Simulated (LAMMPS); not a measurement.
Chemical order in Cu (fcc) with 50 % of Cu sites Pd, bulk, by atom swaps with MD.

All values are model results, not measurements: classical MD, pair style eam, the elements' _u3.eam files (universal-3 set of Foiles, Baskes and Daw) (LAMMPS).

| T (K) | Warren-Cowley parameter Cu-Pd, first shell (negative: neighbours more often than at random; error set to 0.002 at least) | energy change |
|---|---|---|
| 320 | -0.183 ± 0.003 | -18 meV/atom |
| 480 | -0.154 ± 0.002 | -15 meV/atom |
| 1120 | -0.096 ± 0.004 | -10 meV/atom |

Energy changes are from the random arrangement to the swapped one at the same temperature. Uncertainties are statistical and leave out the potential's own error. Each run had about 17 swap attempts per atom. At 320 K the order was still growing at the end (the parameter had reached -0.189), so that row is a lower bound on the strength of the order, and its uncertainty is too small. The runs started from fcc; the B2 (CsCl-type) order that real Cu-Pd forms near this composition at low temperature wasn't tried.
